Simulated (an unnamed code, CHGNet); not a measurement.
For CaMg2Bi2 (P-3m1, No. 164, 5 atoms in the cell; start mp-29208), the machine-learned potential CHGNet 0.3.0 (trained on PBE and PBE+U data) gives:

| Quantity | Result |
|---|---|
| lattice parameter a | 4.764 Å |
| c axis length | 7.859 Å |
| enthalpy of formation | -0.510 eV/atom |

Problem. What does PBEsol (plane waves, PAW; the unnamed code) give for the same quantities?

Solution. 
- lattice constant a: 4.735 Å (shrinks by 0.6 %)
- lattice parameter c: 7.599 Å (shrinks by 3.3 %)
- formation enthalpy: -0.576 eV/atom (moves by -0.066 eV/atom)

Changes are worked out from the printed values.

Unless a cell is named, each level is at its own relaxed cell (CHGNet 0.3.0 30.89, PBEsol 29.50 Å³/atom).

Levels without +SOC leave out spin–orbit coupling, which shifts energies and cells of such heavy elements.

Caveats: the relaxation could not lower the start's symmetry, so the cell can be a saddle point above a distorted one (CHGNet 0.3.0, PBEsol). The unnamed code's density-functional and Hartree–Fock values are scalar-relativistic unless marked +SOC, with PAW data made under PBE.

A start named mp-… is a Materials Project structure, which need not be a measured phase.
